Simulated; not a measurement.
# Response to strain in Na2S

Consider Na2S in the anti-fluorite structure (space group Fm-3m, No. 225; a = 6.5014 Å). Axes: x, y, z lie along the cube axes.

Strains are applied to the cell and any free atomic positions relax; under biaxial strain the out-of-plane vector relaxes too.

Computed with PBEsol, no SOC.

| biaxial strain, plane normal [001], relaxed out of plane (%) | out-of-plane strain (%) |
|---|---|
| -3 | 1.90 |
| -2.5 | ? |
| -2 | 1.25 |
| -1.5 | 0.93 |
| -1 | 0.62 |
| -0.5 | 0.29 |
| 0 | 0.00 |

Task: Fit ε⊥ = −νε + γε² (strains in %) to the rows shown and predict the withheld row.

Result: Least squares on the printed values gives ν = 0.60 (the biaxial Poisson response) and γ = 0.010 (largest residual 0.01 %); this predicts 1.57 %, and the run gives 1.57 %, in agreement.

No phonon test of stability was made.
